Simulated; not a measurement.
Base system: Li₂S in the anti-fluorite structure (space group Fm-3m, No. 225; a = 5.706 Å). Axes: x, y, z lie along the cube axes.

Calculations: PBE (PAW; 420 eV plane waves; scalar-relativistic without spin-orbit coupling).

Strains are applied to the cell and any free atomic positions relax.

One change was made to it. Results:

```csv
quantity,base,after
band gap,3.39 eV,3.36 eV
energy relative to the base (free energy F),0 meV/atom,+0.5 meV/atom
shortest interatomic distance,2.471 Å,2.459 Å
```

Q: What was done to the base?
(A) tensor shear ε_xy = +0.86 %
(B) tensor shear ε_xy = +2.00 %
(C) tensor shear ε_xy = +1.71 %

A: A, tensor shear ε_xy = +0.86 %. For comparison, the energy relative to the base in the other runs: tensor shear ε_xy = +2.00 % gives +2.6 meV/atom; tensor shear ε_xy = +1.71 % gives +1.9 meV/atom.

Stability against distortions was not tested.
